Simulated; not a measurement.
2 layers of silicene, twisted by 21.8° from the antiparallel setting (silicene a predicted or substrate-bound sheet, here free)

These are PBE+D3(BJ) (plane waves to 420 eV, PAW) values and carry that method's errors. Spin–orbit coupling is left out. Its k-point mesh 6×6×1, Fermi–Dirac width 0.05 eV. A dipole correction is on. The atoms were relaxed with the cell held fixed.

- height from the topmost atom of the lower layer to the lowest atom of the upper one (a single atom each, not above one another, as the layers are strongly buckled) = 1.14 Å
- step of the vacuum level across the stack (top less bottom) = 0.00 eV
- interaction energy, against each layer alone, frozen in its shape in the stack (not against relaxed free sheets) = -123.5 meV/Å²
- bonding between the layers = chemical, by the spacing and the binding; the sheets are no longer the free ones
- interaction energy without the D3 term at this geometry = -109.0 meV/Å²
- work functions of the lower and upper faces = 4.52 and 4.52 eV (from a Fermi level that the smearing places inside a gap of 0.38 eV on this mesh, so not ionisation energies)

```
CELL_PARAMETERS angstrom
     10.17843     0.00000     0.00000
     -5.08921     8.81478     0.00000
      0.00000     0.00000    22.38000
ATOMIC_POSITIONS crystal
  Si 0.19740 0.23799 0.44709
  Si 0.33333 0.66667 0.47456
  Si 0.46972 0.08317 0.39161
  Si 0.61345 0.53028 0.39161
  Si 0.76201 0.95941 0.44709
  Si 0.91683 0.38655 0.39161
  Si 0.04059 0.80260 0.44709
  Si 0.25628 0.04460 0.44321
  Si 0.41011 0.48301 0.45420
  Si 0.51699 0.92710 0.45420
  Si 0.66667 0.33333 0.42058
  Si 0.78832 0.74372 0.44321
  Si 0.95540 0.21168 0.44321
  Si 0.07290 0.58989 0.45420
  Si 0.92710 0.51699 0.54580
  Si 0.74372 0.78832 0.55680
  Si 0.04460 0.25628 0.55680
  Si 0.33333 0.66667 0.57942
  Si 0.21168 0.95540 0.55680
  Si 0.48301 0.41011 0.54580
  Si 0.58989 0.07290 0.54580
  Si 0.95941 0.76201 0.55290
  Si 0.80260 0.04059 0.55290
  Si 0.08317 0.46972 0.60839
  Si 0.38655 0.91683 0.60839
  Si 0.23799 0.19740 0.55290
  Si 0.53028 0.61345 0.60839
  Si 0.66667 0.33333 0.52544
```
